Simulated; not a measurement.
An input (PBE, PAW, 420 eV (no spin-orbit coupling), earlier PAW set):

Input:
```yaml
crystal:
  lattice:
    - [3.6420340034, 0, 0]
    - [0, 3.6420340034, 0]
    - [0, 0, 30.4518416466]
  atoms:
    - { symbol: Li, position: [0.25, -0.25, 0.2462905228] }
    - { symbol: Cl, position: [0.75, 0.25, 0.2462905228] }
    - { symbol: Li, position: [0.75, -0.75, 0.3308603485] }
    - { symbol: Cl, position: [1.25, -0.25, 0.3308603485] }
    - { symbol: Li, position: [1.25, -1.25, 0.4154301743] }
    - { symbol: Cl, position: [1.75, -0.75, 0.4154301743] }
    - { symbol: Li, position: [1.75, -1.75, 0.5] }
    - { symbol: Cl, position: [2.25, -1.25, 0.5] }
    - { symbol: Li, position: [2.25, -2.25, 0.5845698257] }
    - { symbol: Cl, position: [2.75, -1.75, 0.5845698257] }
    - { symbol: Li, position: [2.75, -2.75, 0.6691396515] }
    - { symbol: Cl, position: [3.25, -2.25, 0.6691396515] }
    - { symbol: Li, position: [3.25, -3.25, 0.7537094772] }
    - { symbol: Cl, position: [3.75, -2.75, 0.7537094772] }
basis: { ecutwfc: 420, ecutrho_ratio: 4, xc_grid: 2, fft_grid_basis: typed }
kpoints: { mp_grid: { grid: [9, 9, 1] } }
hamiltonian:
  xc: pbe
  dispersion: none
  pseudopotentials: { paw: { folder: ./paw }, kind: paw }
scf: { occupations: { method: fermi_dirac, width: 0.05 }, convergence: { dr2_threshold: 0.0000000014 } }
relax: { f_tol: 0.01, max_steps: 50 }
output: { forces: true, stress: true }
checkpoint: { write: state.ck, write_every: 1000 }
```

### Question
Which symmetry and how many k-points will the program report, and about how many plane waves at Γ?

### Answer
Space group P4/mmm (ITA 123) with 16 operations, k-points 15 of 81, and 7861 plane waves at Γ.

Whether these cells are dynamically stable was not tested. The cell was made from LiCl in the rock salt structure (space group Fm-3m, No. 225) by this change: a free-standing slab of 7 layers (14 atoms, 2 a layer) is cut normal to the z axis, with 15 Å of vacuum and the in-plane cell held at bulk.
